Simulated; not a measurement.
We consider zinc-blende ZnO (metastable phase), described by rVV10 (plane waves, PAW).

Settings: plane-wave cutoff 520 eV, 12×12×12 k mesh, Fermi–Dirac smearing 0.01 eV, scalar-relativistic PAW data made under PBE.

On both sides of the equilibrium volume: at 12.141 Å³/atom the pressure is 2.79 GPa and the direct gap at Γ 0.520 eV; at 12.636 Å³/atom they are -2.50 GPa and 0.454 eV. The fitted bulk modulus is 132 GPa.

**Question.** Work out the volume deformation potential of this gap and its pressure coefficient, in two ways.

**Answer.** a_V = dE_g/d ln V = (0.454 − 0.520)/ln(12.636/12.141) = -1.65 eV. Since dP = −B d ln V, dE_g/dP = −a_V/B = 12 meV/GPa. Straight from the pressures: (0.520 − 0.454)/(2.79 − (-2.50)) = 12 meV/GPa. At this level and over this range the gap at Γ widens under pressure.

Note: the relaxation could not lower the start's symmetry, so the cell can be a saddle point above a distorted one.
